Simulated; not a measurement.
The parent structure is NaCl in the rock salt structure (space group Fm-3m, No. 225; a = 5.696 Å).

(Cell as relaxed with PBE.)

Levels (PAW): PBE (420 eV, no spin-orbit coupling); PBEsol (420 eV, no SOC).

Each level relaxes its own structure.

| base | PBE | PBEsol |
|---|---|---|
| volume per atom | 23.09 Å³ | 21.97 Å³ |
| lattice parameter a | 5.696 Å | 5.601 Å |
| band gap | 5.00 eV | 5.01 eV |

The change: a hydrostatic pressure of 50 GPa.

```tsv
quantity	PBE	PBEsol
smallest direct gap	8.04 eV	___
electron mass	1.1 mₑ along k, 0.34 mₑ across (at X)	___
volume per atom	13.10 Å³	___
```

**Question.** Predict the PBEsol column.

**Answer.** 
- smallest direct gap, PBEsol: 7.77 eV
- electron mass, PBEsol: 1.1 mₑ along k, 0.33 mₑ across (at X)
- volume per atom, PBEsol: 12.79 Å³

PBE's smallest direct gap lies 0.27 eV above PBEsol's; PBE's volume per atom lies 0.303 Å³ above PBEsol's (2.4 %). Neither level is exact; PBEsol is the comparison here, not a measurement.

Load acts through the strain it causes; cell and atoms are relaxed under it. Effective masses come from finite differences of ±0.01 Å⁻¹. Along k means along the line from Γ to the band edge. Stability against distortions was not tested. Competing high-pressure phases were not computed.
